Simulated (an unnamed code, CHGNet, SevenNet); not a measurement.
ZrO2 (model structure, started from the tetragonal ZrO2 type, P4₂/nmc, No. 137, 6 atoms in the cell; like a known high-temperature phase): lattice parameter a by level of theory

No measured value is used here.

```
level (code)     value (Å)
---------------  ---------
CHGNet 0.3.0         3.646
CHGNet-r²SCAN        3.607
SevenNet-0           3.644
LDA (unnamed code)           ___
PBE (unnamed code)         3.621
PBEsol (unnamed code)      3.584
r²SCAN (unnamed code)        ___
```

Problem. Some entries are withheld; supply them.

Solution. 
- LDA (unnamed code), value (Å): 3.557
- r²SCAN (unnamed code), value (Å): 3.601

Cutoffs differ between the levels. The unnamed code's density-functional and Hartree–Fock values are scalar-relativistic unless marked +SOC, with PAW data made under PBE.

Machine-learned potentials (CHGNet 0.3.0, CHGNet-r²SCAN, SevenNet-0) are trained on DFT data: a solid inside that data is no test of them.

A model structure was made by putting elements into a prototype or built by hand; here it ended with the formula and space group of a phase in our tables.
